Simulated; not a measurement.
## orthorhombic CsPbBr3: the defect Br interstitial

Method: PBE, PAW (plane waves to 420 eV). Cell: 80 sites, 2×1×2 repeats of a cell of 20 atoms; final energies on a 1×2×1 shifted mesh. Site at the start: void with 3Br1Pb nearest. Energies of charged states are corrected for periodic images (point charge plus alignment at distant sites). Dielectric constants: PBE linear response of the host. Host gap at this level: 2.13 eV. Finite-size and sampling errors can reach tenths of an eV here.  Spin–orbit coupling is left out, which matters for these heavy elements. Each state is the lowest found from its start.

In at least one state atoms left their starting sites on relaxation (a large move, or an atom on the emptied site), so the name describes the start.

The name describes the start; the neighbours show where the atoms ended.

Charges with a result: +1, 0, −1. Others weren't obtained, and one of them could lie lower, also by skipping a charge.

| charge | moment (μB) | point group | largest move off a lattice site (Å) | neighbours of the last Br atom of the defect at the end (Å) | image correction with alignment (eV) |
|---|---|---|---|---|---|
| +1* | not spin-polarised | C1 | 1.33 | Pb 2.98, Pb 3.02 | – |
| 0* | quenched | – | 1.30 | Pb 2.98, Pb 3.04 | – |
| −1 | not spin-polarised | C1 | 1.29 | Pb 2.98, Pb 3.06 | -0.03 |

* At this level the carrier isn't localised at the defect: at charge +1 holes occupy the valence band; at charge 0 holes occupy the valence band. Such a state is shallow or no state of the defect, and this cell gives it no level.

Point groups are those of the whole cell at tolerances of 0.03 and 0.1 Å ("near" where only the looser one holds); none is given for unsettled states.

Starting moments that weren't kept: charge 0 began with 1 μB and ended with 0.0.

No other site or start that was run ended lower by more than 0.1 eV.

Flagged in the runs: a host whose relaxation on this sampling wasn't shown to rest, a strain field that reaches the edge of the cell.
